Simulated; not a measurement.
Functionals compared on F on the 1x1 (101) (indexed on the two-atom tetragonal cell) surface of TiAl (cut with top plane Al + Ti), one in a 2x1 cell, started at the site 'top Al', in the program (plane waves, PAW). The structure was relaxed with PBE; the other rows are single points on it, each with its references at the same level. Cutoff 420 eV (500 eV for r2SCAN).

Set-up: 17 atoms, 7.1 Å thick at the start under the adsorbate (thin: gaps and levels are the slab's own); mesh 5x6x1; 0.1 eV smearing; dipole correction on; 8 atoms held, the rest relaxed; symmetry of the start imposed; no spin, no spin-orbit, no U, no dispersion correction. At the end it is bonded to Al + 2 Ti. In PBE it is, or lies within 0.03 eV of, the lowest of the starts that converged. These notes are the PBE run's. Adsorption energies are against ½ F2(g). A negative adsorption energy means that the adsorbate is more stable on the surface than in its reference.

```
functional  adsorption energy (eV)  work function of the top face (eV)  change of the work function (eV)          rough cost of the single point
----------  ----------------------  ----------------------------------  --------------------------------  --------------------------------------
PBE                          -4.82                                4.31                              0.01                                       –
RPBE                         -4.59                                4.19                             -0.01  about 90 core-seconds (a rough figure)
r2SCAN                         [?]                                 [?]                               [?]                roughly 2.8 core-minutes
```

Fill in the missing entries.


- r2SCAN, adsorption energy (eV): -5.21
- r2SCAN, work function of the top face (eV): 4.34
- r2SCAN, change of the work function (eV): -0.03

The program is a first-principles code.
